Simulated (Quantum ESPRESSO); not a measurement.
# Input and output of a self-consistent single point for NbCo2 (Fd-3m, 6 atoms in the cell) (Quantum ESPRESSO)

Method: PBEsol, PSlibrary ultrasoft (PBE) pseudopotentials (plane waves; Quantum ESPRESSO).

Input:

```fortran
&control
  calculation = 'scf'
  prefix = 'NbCo2'
  outdir = './work'
  pseudo_dir = './'
  verbosity = 'high'
  tprnfor = .true.
  tstress = .true.
/
&system
  ibrav = 0
  nat = 6
  ntyp = 2
  ecutwfc = 55
  ecutrho = 330
  occupations = 'smearing'
  smearing = 'gauss'
  degauss = 0.0147
  nspin = 2
  starting_magnetization(2) = 0.333
  input_dft = 'pbesol'
/
&electrons
  conv_thr = 1.0e-11
  mixing_beta = 0.2
/
ATOMIC_SPECIES
Nb    92.9064  Nb.pbe-spn-rrkjus_psl.1.0.0.UPF
Co    58.9332  Co.pbe-n-rrkjus_psl.1.0.0.UPF
ATOMIC_POSITIONS crystal
Nb    0.0000000000    0.0000000000    0.0000000000
Nb    0.2500000000    0.2500000000    0.2500000000
Co    0.6250000000    0.6250000000    0.6250000000
Co    0.1250000000    0.6250000000    0.6250000000
Co    0.6250000000    0.6250000000    0.1250000000
Co    0.6250000000    0.1250000000    0.6250000000
K_POINTS automatic
6 6 6  1 1 1
CELL_PARAMETERS angstrom
   0.0000000000     3.3870000000     3.3870000000
   3.3870000000     0.0000000000     3.3870000000
   3.3870000000     3.3870000000     0.0000000000
```

Log, with long lists cut:

```
     file Nb.pbe-spn-rrkjus_psl.1.0.0.UPF: wavefunction(s)  4S 4P renormalized
     file Co.pbe-n-rrkjus_psl.1.0.0.UPF: wavefunction(s)  3D renormalized

     Message from routine setup:
     using ibrav=0 with symmetry is DISCOURAGED, use correct ibrav instead
     G-vector sticks info
     --------------------
     sticks:   dense  smooth     PW     G-vecs:    dense   smooth      PW
     Sum        1879    1237    367                53089    28811    4645

     bravais-lattice index     =            0
     lattice parameter (alat)  =       9.0517  a.u.
     unit-cell volume          =     524.4115 (a.u.)^3
     number of atoms/cell      =            6
     number of atomic types    =            2
     number of electrons       =        62.00
     number of Kohn-Sham states=           37
     kinetic-energy cutoff     =      55.0000  Ry
     charge density cutoff     =     330.0000  Ry
     scf convergence threshold =      1.0E-11
     mixing beta               =       0.2000
     number of iterations used =            8  plain     mixing
     Exchange-correlation= PBESOL
                           (   1   4  10   8   0   0   0)

     crystal axes: (cart. coord. in units of alat)
               a(1) = (   0.000000   0.707107   0.707107 )
               a(2) = (   0.707107   0.000000   0.707107 )
               a(3) = (   0.707107   0.707107   0.000000 )

     reciprocal axes: (cart. coord. in units 2 pi/alat)
               b(1) = ( -0.707107  0.707107  0.707107 )
               b(2) = (  0.707107 -0.707107  0.707107 )
               b(3) = (  0.707107  0.707107 -0.707107 )

     ./Nb.pbe-spn-rrkjus_psl.1.0.0.UPF
     Pseudo is Ultrasoft + core correction, Zval = 13.0
     Using radial grid of 1227 points,  6 beta functions with:
     Q(r) pseudized with 0 coefficients

     ./Co.pbe-n-rrkjus_psl.1.0.0.UPF
     Pseudo is Ultrasoft + core correction, Zval =  9.0
   [... lines left out ...]
         6        Co     tau(   6) = (   0.5303301   0.8838835   0.5303301  )

   Crystallographic axes

     site n.     atom                  positions (cryst. coord.)
         1        Nb     tau(   1) = (  0.0000000  0.0000000  0.0000000  )
         2        Nb     tau(   2) = (  0.2500000  0.2500000  0.2500000  )
         3        Co     tau(   3) = (  0.6250000  0.6250000  0.6250000  )
         4        Co     tau(   4) = (  0.1250000  0.6250000  0.6250000  )
         5        Co     tau(   5) = (  0.6250000  0.6250000  0.1250000  )
         6        Co     tau(   6) = (  0.6250000  0.1250000  0.6250000  )

     number of k points=    28  Gaussian smearing, width (Ry)=  0.0147
                       cart. coord. in units 2pi/alat
        k(    1) = (   0.0589256   0.0589256   0.0589256), wk =   0.0092593
        k(    2) = (   0.1767767   0.1767767  -0.0589256), wk =   0.0277778
        k(    3) = (   0.2946278   0.2946278  -0.1767767), wk =   0.0277778
   [... 25 lines left out ...]

     Dense  grid:    53089 G-vectors     FFT dimensions: (  60,  60,  60)

     Smooth grid:    28811 G-vectors     FFT dimensions: (  48,  48,  48)

     Initial potential from superposition of free atoms

     starting charge      61.9963, renormalised to      62.0000
     Self-consistent Calculation

     iteration #  1     ecut=    55.00 Ry     beta= 0.20
     Davidson diagonalization with overlap

---- Real-time Memory Report at c_bands before calling an iterative solver
           227 MiB given to the printing process from OS
           178 MiB allocation reported by mallinfo(arena+hblkhd)
------------------
     ethr =  1.00E-02,  avg # of iterations =  2.0

     total energy              =    -538.90641593 Ry
     estimated scf accuracy    <       0.71618714 Ry

     total magnetization       =     5.41 Bohr mag/cell
     absolute magnetization    =     5.63 Bohr mag/cell

     iteration #  2     ecut=    55.00 Ry     beta= 0.20
     Davidson diagonalization with overlap

---- Real-time Memory Report at c_bands before calling an iterative solver
           353 MiB given to the printing process from OS
           194 MiB allocation reported by mallinfo(arena+hblkhd)
------------------
     ethr =  1.16E-03,  avg # of iterations =  2.1

     total energy              =    -538.98088646 Ry
   [... lines left out ...]
------------------
     ethr =  1.28E-12,  avg # of iterations =  4.2

     total energy              =    -539.12062870 Ry
     estimated scf accuracy    <          1.6E-09 Ry

     total magnetization       =     0.77 Bohr mag/cell
     absolute magnetization    =     0.91 Bohr mag/cell

     iteration # 49     ecut=    55.00 Ry     beta= 0.20
     Davidson diagonalization with overlap

---- Real-time Memory Report at c_bands before calling an iterative solver
           373 MiB given to the printing process from OS
           208 MiB allocation reported by mallinfo(arena+hblkhd)
------------------
     ethr =  1.28E-12,  avg # of iterations =  5.3

     Magnetic moment per site  (integrated on atomic sphere of radius R)
     atom   1 (R=0.242)  charge= 10.6231  magn= -0.0192
     atom   2 (R=0.242)  charge= 10.6231  magn= -0.0192
     atom   3 (R=0.206)  charge=  7.4677  magn=  0.2077
     atom   4 (R=0.206)  charge=  7.4677  magn=  0.2077
     atom   5 (R=0.206)  charge=  7.4677  magn=  0.2077
     atom   6 (R=0.206)  charge=  7.4677  magn=  0.2077
     End of self-consistent calculation

 ------ SPIN UP ------------

          k = 0.0589 0.0589 0.0589 (  3629 PWs)   bands (ev):

   -38.6453 -38.4893 -14.8928 -14.8928 -14.8890 -14.5103 -14.5058 -14.5058
     8.1360  11.6409  12.0398  12.0398  12.0718  13.1484  13.2118  13.2118
    13.4103  13.4103  13.9383  13.9383  14.9327  14.9688  14.9688  15.1891
    15.1891  15.2119  15.4246  15.4246  15.5085  15.5826  15.5826  16.4879
    16.8074  16.8074  16.8100  16.9703  16.9703

     occupation numbers
     1.0000   1.0000   1.0000   1.0000   1.0000   1.0000   1.0000   1.0000
     1.0000   1.0000   1.0000   1.0000   1.0000   1.0000   1.0000   1.0000
     1.0000   1.0000   1.0000   1.0000   1.0000   1.0000   1.0000   1.0000
     1.0000   1.0000   1.0000   1.0000   1.0000   1.0000   1.0000   0.0386
     0.0000   0.0000   0.0000   0.0000   0.0000

          k = 0.1768 0.1768-0.0589 (  3627 PWs)   bands (ev):

   -38.6350 -38.4997 -14.9163 -14.9024 -14.8786 -14.5231 -14.4954 -14.4825
     8.5685  11.7270  11.9388  12.0464  12.2882  12.8313  13.2217  13.2398
    13.4796  13.4825  13.8932  14.2569  14.4487  14.5522  14.6829  15.0989
    15.2249  15.2625  15.4250  15.5115  15.5131  15.6612  15.7093  15.9616
    16.6776  16.7170  16.8252  16.9708  17.0258

     occupation numbers
     1.0000   1.0000   1.0000   1.0000   1.0000   1.0000   1.0000   1.0000
     1.0000   1.0000   1.0000   1.0000   1.0000   1.0000   1.0000   1.0000
     1.0000   1.0000   1.0000   1.0000   1.0000   1.0000   1.0000   1.0000
     1.0000   1.0000   1.0000   1.0000   1.0000   1.0000   0.9999   0.9746
     0.0009   0.0004   0.0000   0.0000   0.0000

   [... 26 blocks of this kind left out ...]

 ------ SPIN DOWN ----------

          k = 0.0589 0.0589 0.0589 (  3629 PWs)   bands (ev):

   -38.6577 -38.5017 -14.9068 -14.9068 -14.9030 -14.5245 -14.5200 -14.5200
     8.1503  11.7918  12.1402  12.1402  12.1767  13.2964  13.3604  13.3604
    13.5804  13.5804  13.9437  13.9437  14.9702  15.0010  15.0010  15.3604
    15.3623  15.3623  15.6227  15.6227  15.7319  15.7844  15.7844  16.5704
    17.0110  17.0110  17.0351  17.1055  17.1055

     occupation numbers
   [... lines left out ...]
     0.0000   0.0000   0.0000   0.0000   0.0000

   [... 26 blocks of this kind left out ...]

     the Fermi energy is    16.2379 ev

!    total energy              =    -539.12062871 Ry
     estimated scf accuracy    <          9.2E-12 Ry
     smearing contrib. (-TS)   =      -0.01461635 Ry
     internal energy E=F+TS    =    -539.10601236 Ry

     The total energy is F=E-TS. E is the sum of the following terms:
     one-electron contribution =     -29.25054443 Ry
     hartree contribution      =      80.29104582 Ry
     xc contribution           =    -165.69117003 Ry
     ewald contribution        =    -424.45534372 Ry

     total magnetization       =     0.77 Bohr mag/cell
     absolute magnetization    =     0.91 Bohr mag/cell

     convergence has been achieved in  49 iterations

     Forces acting on atoms (cartesian axes, Ry/au):

     atom    1 type  1   force =     0.00000000    0.00000000    0.00000000
   [... zero for the other atoms too ...]

     Total force =     0.000000     Total SCF correction =     0.000000

          total   stress  (Ry/bohr**3)                   (kbar)     P=     -132.82
  -0.00090287  -0.00000000   0.00000000         -132.82       -0.00        0.00
  -0.00000000  -0.00090287   0.00000000           -0.00     -132.82        0.00
   0.00000000   0.00000000  -0.00090287            0.00        0.00     -132.82

   JOB DONE.
```

The run converged in 49 iterations.

The starting cell comes from a database of published, mostly measured structures (it also holds non-ambient and calculated ones), without a prior relaxation at this level. The moments shrank to a small part of their start, a low-spin state that need not be the lowest. With a pressure of about -13 GPa the cell is away from its equilibrium volume at this level.

Cost on one core of a shared machine: roughly 10 min.
